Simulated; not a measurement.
Start from KF in the rock salt structure (space group Fm-3m, No. 225).

```yaml
crystal:
  lattice:
    - [0.00000, 2.65916, 2.65916]
    - [2.65916, 0.00000, 2.65916]
    - [2.65916, 2.65916, 0.00000]
  atoms:
    - { symbol: F, position: [0.00000, 0.00000, 0.00000] }
    - { symbol: K, position: [0.50000, 0.50000, 0.50000] }
```

Cartesian axes are those of the cell as printed.

All numbers come from Kohn–Sham DFT with the r2SCAN functional, run with PAW and 500 eV plane waves, without spin-orbit coupling.

Base values:

- Pressure = 0.00 GPa
- Electron mass = 0.54 mₑ (at Γ)
- Shortest interatomic distance = 2.659 Å

One thing is altered: uniaxial strain ε_yy = −4.32 %, all other strain components held at zero, atoms relaxed at fixed cell.

### Question
What happens to the pressure?

### Answer
The pressure (mean of the normal stresses, compression positive) goes from zero to 1.96 GPa.

### Question
Predict the new electron mass.

### Answer
The electron mass changes from 0.54 mₑ (at Γ) to 0.58 mₑ along y, 0.52 mₑ across (at Γ).

The levels and masses belong to the bands next to the band gap. Masses are band curvatures over ±0.01 Å⁻¹ around the edge. No phonon test of stability was made.
